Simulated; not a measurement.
## cubic SrRuO3 (1 1 0) on cubic SrTiO3 (1 1 0) (film strained to the substrate, faces as cut; started ferromagnetic)

A periodic stack without vacuum, cubic SrRuO3 (1 1 0) on cubic SrTiO3 (1 1 0) (film strained to the substrate, faces as cut; started ferromagnetic): substrate slab Sr5Ti5O13, film Sr3Ru3O11, surface cells [[0, 1], [-1, 0]] and [[0, 1], [-1, 0]], film strained by -0.8 and -0.8 %, faces OSrTi/OSrTi and O/O as cut (like faces can put a slab off its formula).

The start was prepared with a machine-learned potential, and the result is one local minimum, with the in-plane cell held and forces under 0.04 eV/Å; the film can end far from its bulk form.

The numbers are results of PBE (plane waves to 420 eV, PAW), not measurements. Scalar-relativistic, without spin–orbit coupling; PBE gaps are too small against experiment. Its k-point mesh 5×7×1, Fermi–Dirac width 0.05 eV.

```
Property                                                                                   Result
--------------------------------------------------------------------------------  ---------------
interface area                                                                            21.9 Å²
period                                                                                    22.62 Å
gaps between the outermost planes at the two interfaces                           1.37 and 1.20 Å
O–Sr contacts across the interfaces within 1.22 times the sum of covalent radii    8, mean 2.77 Å
O–Ti contacts across the interfaces within 1.22 times the sum of covalent radii    4, mean 1.98 Å
Sr–Sr contacts across the interfaces within 1.22 times the sum of covalent radii   3, mean 3.77 Å
Sr–Ti contacts across the interfaces within 1.22 times the sum of covalent radii   3, mean 3.70 Å
```

```yaml
crystal:
  lattice:
    - [5.56756, -0.00123, -0.00713]
    - [0.00004, 3.93625, 0.18917]
    - [2.28536, 2.78007, 22.77837]
  atoms:
    - { symbol: Sr, position: [0.17020, 0.07996, 0.02957] }
    - { symbol: Ti, position: [0.67216, 0.58188, 0.02851] }
    - { symbol: O, position: [0.66091, 0.07582, 0.03142] }
    - { symbol: Sr, position: [0.61755, 0.96160, 0.15240] }
    - { symbol: Ti, position: [0.11966, 0.46465, 0.15114] }
    - { symbol: O, position: [0.86510, 0.51081, 0.09714] }
    - { symbol: O, position: [0.36825, 0.51954, 0.08820] }
    - { symbol: O, position: [0.10692, 0.95352, 0.15389] }
    - { symbol: Sr, position: [0.06943, 0.84294, 0.27432] }
    - { symbol: Ti, position: [0.56946, 0.34741, 0.27523] }
    - { symbol: O, position: [0.34680, 0.39569, 0.21185] }
    - { symbol: O, position: [0.84411, 0.38814, 0.22029] }
    - { symbol: O, position: [0.55218, 0.83014, 0.27722] }
    - { symbol: Sr, position: [0.51267, 0.72118, 0.39979] }
    - { symbol: Ti, position: [0.01354, 0.22401, 0.39731] }
    - { symbol: O, position: [0.75287, 0.26533, 0.34374] }
    - { symbol: O, position: [0.25880, 0.27400, 0.33504] }
    - { symbol: O, position: [0.99573, 0.70906, 0.39985] }
    - { symbol: Sr, position: [0.97606, 0.60928, 0.51460] }
    - { symbol: Ti, position: [0.45883, 0.11417, 0.52343] }
    - { symbol: O, position: [0.23101, 0.14905, 0.45863] }
    - { symbol: O, position: [0.73820, 0.13949, 0.46881] }
    - { symbol: O, position: [0.44529, 0.58687, 0.51809] }
    - { symbol: Sr, position: [0.80884, 0.43433, 0.66486] }
    - { symbol: Ru, position: [0.32295, 0.94906, 0.65374], spin: 2.0 }
    - { symbol: O, position: [0.61739, 0.00812, 0.59557] }
    - { symbol: O, position: [0.13877, 0.02285, 0.58408] }
    - { symbol: O, position: [0.31510, 0.44108, 0.66174] }
    - { symbol: Sr, position: [0.26148, 0.32578, 0.77901] }
    - { symbol: Ru, position: [0.76046, 0.82134, 0.78281], spin: 2.0 }
    - { symbol: O, position: [0.04279, 0.88383, 0.71977] }
    - { symbol: O, position: [0.55404, 0.88568, 0.71672] }
    - { symbol: O, position: [0.76935, 0.32294, 0.78115] }
    - { symbol: Sr, position: [0.71372, 0.19944, 0.90665] }
    - { symbol: Ru, position: [0.21512, 0.69965, 0.90635], spin: 2.0 }
    - { symbol: O, position: [0.45345, 0.77069, 0.83459] }
    - { symbol: O, position: [0.94893, 0.75279, 0.85223] }
    - { symbol: O, position: [0.21443, 0.19818, 0.90785] }
    - { symbol: O, position: [0.95736, 0.63159, 0.97541] }
    - { symbol: O, position: [0.46740, 0.64273, 0.96384] }
```
